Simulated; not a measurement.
The reference is MoS2 (space group P6_3/mmc, No. 194; a = 3.109 Å, c = 11.709 Å; layered, stacked along the Cartesian z axis). Axes: x lies along a and z along c of the hexagonal cell.

Method: PBEsol-D3(BJ) (PAW, no spin-orbit coupling).

Modification: uniaxial strain ε_zz = −0.60 %, all other strain components held at zero; the atoms relax in the strained cell.

Question: Predict the stress tensor and what it implies for the stiffness.

Answer: Stress of the strained cell less that of the base (GPa, compression positive):
```
   0.11    0.00    0.00
   0.00    0.11    0.00
   0.00    0.00    0.62
```

Then −Δσ_ii/ε with ε = -0.0060 gives relaxed-ion elastic constants: C33 ≈ 103 GPa.

No phonon test of stability was made.
